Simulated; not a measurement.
The (320) surface of fcc La in its 1x1 cell, outermost plane spacing 0.73 Å in the ideal cut

Level of theory: PBE (plane waves to 420 eV, PAW).

Model: 15-atom slab, 10.3 Å thick at the start (thin: gaps and levels are the slab's own), 8x4x1 mesh, Fermi-Dirac 0.1 eV, dipole correction, all atoms relaxed; held to the part of the start's symmetry that mesh and held atoms allow; no spin, no spin-orbit, no U.

```yaml
surface energy (mean of both faces): 0.84 J/m²
surface_energy_before_relaxation: 0.86 J/m²
work_function_of_the_top_face: 2.82 eV
energy_released_by_relaxation: 0.13 eV
cost: roughly 18 core-minutes
```
